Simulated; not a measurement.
The starting structures come from a database of crystals and need not be the phases stable at ambient conditions.

Inside the gap of an insulator the Bloch states are evanescent, with a wavenumber k + iκ along the transport direction.

Consider the following.

```xyz
10
Lattice="7.5471 0.0000 0.0000 1.0567 8.8421 0.0000 2.9143 -0.3483 3.6579" Properties=species:S:1:pos:R:3 pbc="T T T"
Ba     3.8972     5.9890     1.9749
Ba     7.6208     2.5049     1.6830
C      7.3441     7.2528     2.3555
C      4.1739     1.2410     1.3024
S      2.9447     0.7063     2.2308
S      8.5733     7.7875     1.4271
N      6.4481     6.8650     3.0324
N      5.0699     1.6288     0.6255
Cl     5.2883     3.6458     3.6499
Cl     6.2297     4.8480     0.0079
```

Space group of this cell: P2_1/m. The cell is taken as given; by PBEsol its mean pressure is -2.1 GPa.

Transport runs along the normal of the first two printed cell vectors.

The gap is the functional's own, uncorrected, and κ follows it; spin-orbit coupling is left out. Mid-gap values are interpolated between the computed energies.

**Question.** Give the band gap and the smallest decay constant κ at mid-gap that PBEsol run with an electronic-structure code yields.

**Answer.** Gap 4.03 eV on a 8×4×8 mesh; κ = 0.455 1/Å, at (0.250, 0.250) of the in-plane reciprocal vectors. At the zone centre, at the nearest computed energy, the slowest state has κ = 0.46 1/Å.
